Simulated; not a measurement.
The reference is C in the diamond structure (space group Fd-3m, No. 227).

```
CELL_PARAMETERS angstrom
      0.00000     1.78581     1.78581
      1.78581     0.00000     1.78581
      1.78581     1.78581     0.00000
ATOMIC_POSITIONS crystal
  C  0.50000 0.50000 0.50000
  C  0.75000 0.75000 0.75000
```

Cartesian axes are those of the cell as printed.

All numbers come from an electronic-structure code, PBE, PAW, cutoff 420 eV, no SOC, earlier PAW set.

Base values:

| Property | Result |
|---|---|
| Pressure | 0.0 kbar |
| Band gap | 4.13 eV |

Now apply this change: biaxial strain −4.85 %, plane normal [111], relaxed out of plane (Cartesian); in-plane vectors clamped, the third vector and the atoms free.

Problem. Estimate the effect on the energy relative to the base.

Solution. The energy rises by 116 meV/atom.

Problem. Estimate the effect on the out-of-plane strain.

Solution. The out-of-plane strain comes out as +0.56 %.

Problem. How does this affect the pressure?

Solution. The pressure (mean of the normal stresses, compression positive) goes from zero to 497.4 kbar.

Problem. Estimate the effect on the band gap.

Solution. The band gap falls by 0.12 eV (4.13 eV → 4.01 eV).

No phonon test of stability was made.
